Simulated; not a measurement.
Unnamed-code run on the (001) slab of Li2NiO2 (cut from a parent of space group no. 164; 10 atoms in the cell): self-consistent single point.

Level of theory: LDA (PW92), default PAW files made with PBE (plane waves; the unnamed code).

```xyz
10
Lattice="3.1055 0.0000 0.0000 -1.5527 2.6894 0.0000 0.0000 0.0000 22.6011" Properties=species:S:1:pos:R:3 pbc="T T T"
Li     0.0000     1.7929    10.5875
Li     1.5527     0.8965     7.0000
Ni     0.0000     0.0000     8.7937
O      1.5527     0.8965     9.9671
O      0.0000     1.7929     7.6204
Li     0.0000     1.7929    15.6011
Li     1.5527     0.8965    12.0136
Ni     0.0000     0.0000    13.8074
O      1.5527     0.8965    14.9807
O      0.0000     1.7929    12.6340
```
Moments meant for the start (each program seeds them in its own way; μB, in the order of the atoms Li Li Ni O O Li Li Ni O O): 0.0 0.0 2.0 0.0 0.0 0.0 0.0 2.0 0.0 0.0.

Reference input (self-consistent single point, DFT, LDA (PW92), plane waves, default PAW files made with PBE): basis.ecutwfc = 420 eV; kpoints.mp_grid.grid = 8 8 1; hamiltonian.xc = lda; hamiltonian.pseudopotentials = {kind: paw} (the program's default PAW files); magnetization.spin_polarized = true; scf.occupations.method = fermi_dirac; scf.occupations.width = 0.02 eV. This run's input differs from it in these lines:

Unnamed-code input:
```diff
@@ -21,3 +21,3 @@
   mp_grid:
-    grid: [8, 8, 1]
+    grid: [5, 5, 1]
 hamiltonian:
```

Output, abridged:

```
SCF iter   1: F=—  HF=-14583.109156 eV  |F-HF|=—  |Δ(HF+E_count)|=         —  Δρ=6.01e-2 (↑5.22e-2 ↓6.01e-2)  dr2=2.29e1  dr2_m=8.60e-1  M=4.000 μB ∫|m|=4.069 μB  β_m=0.30  ethr=3.10e-3  ⟨swp⟩=9.8  Hψ=2408  notcnv=0  defer=5
Mixer restart at iter 1: flushing history
all-band conjugate gradients solve this SCF's bands
preconditioner: auto → none
   [... lines left out ...]
iter 16 met the thresholds in force, and the SCF goes on: an eigenvalue changes by 1.82 meV, over its tolerance of 1.00 meV (output.eigenvalues, Limitations)
SCF iter  16: F=-14577.354053 eV  HF=-14577.354053 eV  |F-HF|=1.27e-9  |Δ(HF+E_count)|=   8.71e-9  Δρ=7.54e-7 (↑4.14e-7 ↓7.54e-7)  dr2=1.27e-9  dr2_m=2.25e-10  M=4.000 μB ∫|m|=4.119 μB  β_m=0.55  ethr=8.34e-11  ⟨swp⟩=2.5  Hψ=1457  notcnv=0
SCF iter  17: F=-14577.354053 eV  HF=-14577.354053 eV  |F-HF|=1.82e-11  |Δ(HF+E_count)|=  1.96e-10  Δρ=2.69e-7 (↑7.42e-8 ↓2.69e-7)  dr2=1.11e-10  dr2_m=4.23e-11  M=4.000 μB ∫|m|=4.119 μB  ethr=1.76e-12  ⟨swp⟩=1.0  Hψ=1180  notcnv=0
SCF 1 converged in 17 iterations: F = -14577.354053 eV  dr2 = 1.11e-10
an eigenvalue changed by more than its tolerance at an iteration that met the thresholds in force, so the SCF went on 1 time …
Magnetization: 4.0000 μB (38.0000 up, 34.0000 down)
Absolute magnetization: 4.1182 μB (∫|ρ↑−ρ↓|, with the PAW one-centre terms)
Spin contamination: 0.0071 ħ² per cell (⟨S²⟩ above its minimum at these occupations)
Per-site moments (μB) at R_I (Å): [(0.006750688990704022, 0.7826142771082539), (0.005809996472442491, 0.7826142771082537), (1.4823476575239658, 0.8838783625473878), (0.21564303258633793, 0.7826142771082539), (0.2179465337324826, 0.7826142771082537), [...]
Free energy (F): -14577.354053 eV
Internal energy: -14577.354053 eV  (E = F + TS)
E sigma→0 (E₀):  -14577.354053 eV
   [... lines left out ...]
Fermi energy:    2.810037 eV
   [... lines left out ...]
  atom  10  O      0.00000000    -0.00000000     0.26933919
--- Stress (GPa, compression-positive) ---
       -5.470901       0.000000       0.000000
        0.000000      -5.470901      -0.000000
        0.000000      -0.000000      -4.272679
  P = ⅓ Tr σ = -5.0715 GPa (-50.715 kbar)
  The stress holds the Pulay correction. Without it, at fixed plane waves, as pw.x and ABINIT print it: P = -5.4389 GPa
```

The run converged in 17 iterations. 

The starting cell comes from a database of computed structures (which also holds hypothetical and non-ambient phases and stackings), without a prior relaxation at this level. The slab is cut from that crystal, and its faces are unrelaxed. Its lattice was rescaled by up to half a per cent. The magnetic order is the one reached from the typed start; others were not searched systematically.

These are the values that this program gave, and no reference: magnetic slabs can end in a higher state.
